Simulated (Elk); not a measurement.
**Short convergence ladders for zinc-blende BN with one atom moved off its site (R3m, 2 atoms in the cell)**

```xyz
2
Lattice="0.0000 1.7985 1.7985 1.7985 0.0000 1.7985 1.7985 1.7985 0.0000" Properties=species:S:1:pos:R:3 pbc="T T T"
B      0.0289     0.0289     0.0289
N      0.8992     0.8992     0.8992
```

Base method: PBE, all-electron FP-LAPW, Elk's shipped species files, default APW+lo basis run with Elk.

Base settings: xctype = 20; rgkmax = 7; stype = 3; swidth = 0.000734986 Ha; ngridk = 4 4 4.

**The setting gmaxvr**

The mesh stays at the base's, so the ladder's end is converged at best in this setting alone.

Only quantities that move along the ladder and can be compared are tabulated.

| gmaxvr | free energy less the last step's (meV/atom) |
|---|---|
| 10 1/bohr | -10.07 |
| 12 1/bohr | -1.57 |
| 14 1/bohr | -0.01 |
| 16 1/bohr | -0.10 |
| 20 1/bohr | -0.06 |
| 24 1/bohr | 0.00 |

Coarsest gmaxvr that holds the free energy within 1 meV/atom of the last step, with all finer ones: 14 1/bohr; the step before is off by 1.6 meV/atom.

**The setting lmaxo**

The mesh stays at the base's, so the ladder's end is converged at best in this setting alone.

Only quantities that move along the ladder and can be compared are tabulated.

| lmaxo | free energy less the last step's (meV/atom) |
|---|---|
| 3 | 11.83 |
| 4 | -0.55 |
| 5 | -3.84 |
| 7 | -2.47 |
| 8 | 0.00 |

State of the free energy at the end of the ladder: still drifting one way, by 3.8 meV/atom over the last two steps, so the last step is no safe reference.

On the base run: the starting cell has typed, rounded lattice constants, without a prior relaxation at this level. Its lattice was rescaled by up to half a per cent. One atom was moved a little off its site on purpose. Values depend on the basis (sphere radii, cutoffs, local orbitals), which need not be converged. A gap is left out here, as mesh or smearing make it unsure.

Left out of this page: 1 run of the series outside the window shown, repeating another row's setting, or not comparable.
